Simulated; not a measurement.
```
Pd
1.0
    2.78705     0.00000     0.00000
   -1.39353     2.41366     0.00000
    0.00000     0.00000    15.99833
Pd
7
Direct
  0.00000   0.00000   0.00026
  0.66667   0.33333   0.14348
  0.33333   0.66667   0.28588
  0.00000   0.00000   0.42841
  0.66667   0.33333   0.57081
  0.33333   0.66667   0.71402
  0.66667   0.33333   0.85714
```

These are PBE (plane waves to 420 eV, PAW) values and carry that method's errors. Scalar-relativistic, without spin–orbit coupling. Its k-point mesh 27×27×7, Fermi–Dirac width 0.1 eV.

Q: Which polytype is this, and how does it compare with the cubic form?

A: Pd 7H (hcccchc), stacking ACBACBC, hexagonality 29 %, space group P-3m1 (a stacking that need not occur in nature); +8 meV/atom against 3C, layer spacing over a = 0.8200 (ideal 0.8165).
